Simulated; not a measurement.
Input and output of a zone-centre phonon calculation for the (100) slab of Pt (cut from a parent of space group no. 225; 6 atoms in the cell).

Method: PBE, PAW files (plane waves).

```yaml
crystal:
  lattice:
    - [2.81667, 0.00000, 0.00000]
    - [-2.81667, 2.81667, 0.00000]
    - [0.00000, 0.00000, 25.85790]
  atoms:
    - { symbol: Pt, position: [0.00000, 0.00000, 0.38563] }
    - { symbol: Pt, position: [0.00000, 0.50000, 0.30938] }
    - { symbol: Pt, position: [0.00000, 0.00000, 0.53812] }
    - { symbol: Pt, position: [0.00000, 0.50000, 0.46187] }
    - { symbol: Pt, position: [0.00000, 0.00000, 0.69062] }
    - { symbol: Pt, position: [0.00000, 0.50000, 0.61437] }
```

Reference input (self-consistent single point, DFT, PBE, plane waves, PAW files): kpoints.mp_grid.grid = 9 9 1; hamiltonian.xc = pbe; hamiltonian.pseudopotentials = {kind: paw} (an earlier, softer set of the program's PAW files); scf.occupations.method = fermi_dirac; scf.occupations.width = 0.1 eV. This run's input differs from it in these lines:

```diff
@@ -25,6 +25,4 @@
     width: 0.1
-output:
-  forces: true
-  eigenvalues: true
-  stress: true
+phonons:
+  method: dfpt
```

Log, with long lists cut:

```
SCF iter   1: F=—  HF=-75148.712458 eV  |F-HF|=—  |Δ(HF+E_count)|=         —  Δρ=6.03e-2  dr2=1.41e1  ethr=3.10e-3  ⟨swp⟩=7.4  Hψ=6387  notcnv=0  defer=2
all-band conjugate gradients solve this SCF's bands
preconditioner: auto → LDOS
SCF iter   2: F=—  HF=-75148.345518 eV  |F-HF|=—  |Δ(HF+E_count)|=   3.67e-1  Δρ=4.91e-2  dr2=6.78e0  ethr=3.10e-3  ⟨swp⟩=3.0  Hψ=4102  notcnv=0  defer=53
   [... lines left out ...]
SCF iter  12: F=—  HF=-75146.609521 eV  |F-HF|=—  |Δ(HF+E_count)|=   1.45e-8  Δρ=1.55e-6  dr2=9.70e-9  ethr=7.79e-11  ⟨swp⟩=2.2  Hψ=2418  notcnv=0  defer=65
SCF iter  13: F=—  HF=-75146.609521 eV  |F-HF|=—  |Δ(HF+E_count)|=   9.98e-9  Δρ=6.09e-7  dr2=1.73e-9  ethr=8.99e-12  ⟨swp⟩=2.3  Hψ=2502  notcnv=0  defer=65
SCF iter  14: F=—  HF=-75146.609521 eV  |F-HF|=—  |Δ(HF+E_count)|=   3.39e-9  Δρ=1.84e-7  dr2=2.04e-10  ethr=1.60e-12  ⟨swp⟩=2.1  Hψ=2293  notcnv=0  defer=65
SCF iter  15: F=-75146.609521 eV  HF=-75146.609521 eV  |F-HF|=1.46e-11  |Δ(HF+E_count)|=  2.18e-10  Δρ=5.30e-8  dr2=8.02e-12  ethr=1.00e-12  ⟨swp⟩=14.6  Hψ=10094  notcnv=0
SCF 1 converged in 15 iterations: F = -75146.609521 eV  dr2 = 8.02e-12
DFPT response loops at Γ: preconditioner auto → none (partly filled bands, converged f_vac=0.493); β = 0.50; Broyden in place of MSR1
Free energy (F): -75146.609521 eV
Internal energy: -75146.254911 eV  (E = F + TS)
E sigma→0 (E₀):  -75146.432216 eV
Entropy (-TS):   -0.354610 eV (-59.102 meV/atom)
Fermi energy:    7.087356 eV
--- Phonons (Γ-DFPT): 6 representative perturbations + reference, on 25 of 81 k-points (Σ response iterations 28) ---
  k mesh reduced under 2 symmetry operations, with k and −k counted as one. Each operation leaves every solved perturbation unchanged …
  ASR residual: 5.960e-4 → 0.000e0 eV/Å²; symmetrization residual: 1.360e-4 eV/Å²
  ASR residual per site (eV/Å²): 5.96e-4 3.15e-4 5.69e-4 5.69e-4 3.15e-4 5.96e-4
  Γ frequencies (cm⁻¹): 0.00 0.00 0.00 26.42 26.42 49.27 49.27 51.27 77.20 77.20 94.39 102.95 102.95 119.74 119.74 127.00 155.07 173.19
  non-analytic LO–TO correction: not included (Born effective charges unavailable; polar crystals: no LO–TO splitting at Γ)
```

The run converged in 15 iterations. 

Summary of the result:
| Property | Value |
|---|---|
| Free energy E − TS (on the zero of these files) | -75146.6095 eV |
| Fermi level (on the code's own zero) | 7.09 eV |
| Zone-centre frequencies (cm⁻¹; negative means imaginary) | 0, 0, 0, 26, 26, 49, 49, 51, 77, 77, 94, 103, 103, 120, 120, 127, 155, 173 |

The starting cell comes from a database of computed structures (which also holds hypothetical and non-ambient phases and stackings), without a prior relaxation at this level. The slab is cut from that crystal, and its faces are unrelaxed. Its lattice was rescaled in the plane by a random factor within 2.5 % of one. Spin-orbit coupling is off. Spin polarisation is off.

Cost on one core of a shared machine: roughly 6 min.

Keys are those of the program.
